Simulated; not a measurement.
SnO2 (P4_2/mnm), r2SCAN, rigid bands run with an electronic-structure code: Condition of this run: functional r2SCAN on the same cell. band gap 1.68 eV, N_c = 2.39e18 cm⁻³ and N_v = 4.74e19 cm⁻³ at 300 K, conductivity masses along y (a = (4.77, 0.00, 0.00) Å; b = (0.00, 4.77, 0.00) Å; c = (0.00, 0.00, 3.21) Å) of 0.233 mₑ (electrons) and 1.47 mₑ (holes). Take k_BT = 0.02585 eV.

What thermal injection velocity √(2k_BT/πm) limits a ballistic channel along the direction named?

1.11e7 cm/s for electrons and 4.44e6 cm/s for holes, a ratio of √(m_h/m_e) = 2.51, for dilute carriers.

Find the intrinsic carrier density and the intrinsic Fermi level.

n_i = √(N_c N_v) exp(−E_g/2k_BT) = 1.06e19 × exp(−32.49) = 8.2e4 cm⁻³. The level lies (k_BT/2) ln(N_v/N_c) = 39 meV from mid-gap (positive towards the conduction band). Each 0.1 eV added to the gap lowers n_i by a factor of 6.9.

What built-in voltage has an abrupt junction with N_A = 1e16 and N_D = 1e17 cm⁻³, all dopants ionised?

V_bi = E_g/e − (k_BT/e) ln(N_c N_v/(N_A N_D)) = 1.68 − 0.02585 × 11.64 = 1.38 V. It follows the computed gap one for one.

Rigid, parabolic bands with the computed gap; masses take one relaxation time for all states. Spin-orbit coupling is left out; where it splits the top of the valence band, N_v and the p-type Seebeck coefficient come out somewhat high without it. Geometry: cell and atoms relaxed with PBEsol.
